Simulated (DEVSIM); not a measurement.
System: Ni/ZrO2/SiO2/p-Si capacitor, at 300 K.

```csv
layer (left to right),material,thickness (nm),Na (cm⁻³)
1,ZrO2,3.00,-
2,SiO2,0.650,-
3,Si,7100,6.5e15
```

Metal gate on the left, work function 5.1 eV. Fixed charge at the semiconductor interface 0 cm⁻² (in units of +e); no interface traps.

This is a model device: material constants are rounded textbook-type values typed into the input, and sizes, dopings and lifetimes were drawn at random. Values at 300 K.

| parameter | ZrO2 | SiO2 | Si |
|---|---|---|---|
| gap (eV) | 5.7 | 9 | 1.124 |
| affinity (eV) | 2.6 | 0.9 | 4.05 |
| permittivity | 25 | 3.9 | 11.7 |
| Nc (cm⁻³) | - | - | 2.86e19 |
| Nv (cm⁻³) | - | - | 3.1e19 |

DEVSIM, 1D Poisson equation in equilibrium, Boltzmann statistics, complete ionisation; no quantum confinement or tunnelling. Metal contacts follow the ideal Schottky-Mott rule: no Fermi-level pinning, no interface dipoles.

The ZrO2 thickness was swept, all else fixed.

```
ZrO2 thickness (μm)  capacitance of the dielectric stack (μF/cm²)
-------------------  --------------------------------------------
0.0012                                                       4.12
0.0017                                                       3.77
0.0021                                                       3.53
0.0026                                                       3.27
0.003                                                        3.09
0.0036                                                       2.85
```

From the first row to the last the capacitance of the dielectric stack goes from 4.12 to 2.85.
